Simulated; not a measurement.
L1₀ (CuAu-type) FePd, treated with LDA (plane waves, PAW).

Settings: plane-wave cutoff 520 eV, 20×20×16 k mesh (along the axes of the cell as run), Fermi–Dirac smearing 0.05 eV, spin-polarised with parallel moments, scalar-relativistic PAW data made under PBE.

Equation-of-state points:

```tsv
V (Å³/atom)	E − E_lowest (meV/atom)	P (GPa)
12.239	15.16	9.89
12.494	3.65	4.67
12.749	0.00	0.00
13.004	3.37	-4.16
13.259	12.98	-7.84
```

Q: Estimate the bulk modulus from the pressures at 12.494 and 13.004 Å³/atom, and compare it with a fit to all energies.

A: B = −V dP/dV. Between V = 12.494 and 13.004 Å³/atom, dP/dV = (-4.16 − (4.67))/(13.004 − 12.494) = -17.3 GPa per Å³/atom; at the midpoint 12.749 Å³/atom this gives B ≈ 221 GPa. The third-order Birch–Murnaghan fit gives V0 = 12.749 Å³/atom, B0 = 220 GPa, B′ = 4.8, which lies within 1 % of that estimate.

Shape and atoms are relaxed at each volume.

Note: the bulk modulus comes from volumes at which shape and atoms were relaxed.

Cost on a shared machine: roughly 14 core-minutes.

The program is a code for electronic structure.
